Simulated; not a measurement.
Response to strain in WS2

Start from WS₂ (space group P6_3/mmc, No. 194; layered, stacked along the Cartesian z axis).

```
CELL_PARAMETERS angstrom
      3.15413     0.00000     0.00000
     -1.57707     2.73156     0.00000
      0.00000     0.00000    12.14083
ATOMIC_POSITIONS crystal
  W  0.66667 0.33333 0.75000
  W  0.33333 0.66667 0.25000
  S  0.66667 0.33333 0.37970
  S  0.33333 0.66667 0.87970
  S  0.33333 0.66667 0.62030
  S  0.66667 0.33333 0.12030
```

Cartesian axes are those of the cell as printed.

Strains are applied to the cell and any free atomic positions relax.

The values are results of PBE-D3(BJ), without spin-orbit coupling, not measurements.

Notes on the quantities. energy relative to the base: free energy F.

```tsv
change	energy relative to the base	electron mass	hole mass
base	0 meV/atom	–	0.88 mₑ along c, 0.55 mₑ across (at Γ)
tensor shear ε_xz = +0.33 %	+0.1 meV/atom	0.45 mₑ along z, 0.54 mₑ across (off the special points)	0.89 mₑ along z, 0.55 mₑ across (at Γ)
tensor shear ε_xz = +1.00 %	+0.5 meV/atom	0.45 mₑ along z, 0.54 mₑ across (off the special points)	0.89 mₑ along z, 0.55 mₑ across (at Γ)
tensor shear ε_xz = +1.33 %	___	0.45 mₑ along z, 0.55 mₑ across (off the special points)	0.89 mₑ along z, 0.55 mₑ across (at Γ)
tensor shear ε_xz = +1.67 %	+1.3 meV/atom	0.45 mₑ along z, 0.55 mₑ across (off the special points)	0.88 mₑ along z, 0.55 mₑ across (at Γ)
tensor shear ε_xz = +0.67 %	+0.2 meV/atom	0.45 mₑ along z, 0.54 mₑ across (off the special points)	0.89 mₑ along z, 0.55 mₑ across (at Γ)
tensor shear ε_xz = +2.00 %	+1.8 meV/atom	0.45 mₑ along z, 0.55 mₑ across (off the special points)	0.88 mₑ along z, 0.55 mₑ across (at Γ)
```

**Question.** Complete the table.

**Answer.** 
- tensor shear ε_xz = +1.33 %, energy relative to the base: +0.8 meV/atom

With W present, leaving out spin-orbit coupling can change the band edges. The levels and masses belong to the bands next to the band gap. Effective masses come from finite differences of ±0.01 Å⁻¹. Stability against distortions was not tested. k-point labels follow each cell's own Brillouin zone.
